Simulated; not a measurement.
H2S on the (101) surface of alpha cristobalite (a metastable polymorph) (every outer O closed by H; a constructed slab, bottom: O), one in a cell of 44 Å², energies for each. Energies are against H2S(g), without zero-point or thermal terms; each row is named by its start (#2, #3: further inequivalent places of a kind).

Host crystal: alpha cristobalite, with a band gap (PBE, scalar-relativistic without spin-orbit coupling).

The numbers are results of PBE with D3(BJ) dispersion (plane waves to 420 eV, PAW), not measurements.

Slab: 33 atoms, 9.2 Å thick at the start with caps and adatoms under the adsorbate (thin: gaps and levels are the slab's own); k 4x3x1, smearing 0.01 eV, dipole-corrected; 15 atoms held, the rest relaxed; each run with such symmetry as its start has; no spin, no spin-orbit, no U.

A negative adsorption energy means that the adsorbate is more stable on the surface than in its reference. Starts that drift may end in the same place. Heights count from the host atoms within 0.3 Å of the top one.

```json
[
 {"starting site": "top H", "E_ads (eV)": "-0.52", "height (Å)": "1.49", "nearest host atom (Å)": "H 2.16", "bonded to": "none within bonding distance", "change of the vacuum step (eV)": "0.14", "lateral drift (Å)": "1.5"},
 {"starting site": "top H #2", "E_ads (eV)": "-0.47", "height (Å)": "1.59", "nearest host atom (Å)": "H 2.20", "bonded to": "none within bonding distance", "change of the vacuum step (eV)": "-0.23", "lateral drift (Å)": "2.3"},
 {"starting site": "top O", "E_ads (eV)": "-0.52", "height (Å)": "1.49", "nearest host atom (Å)": "H 2.16", "bonded to": "none within bonding distance", "change of the vacuum step (eV)": "0.14", "lateral drift (Å)": "2.7"}
]
```
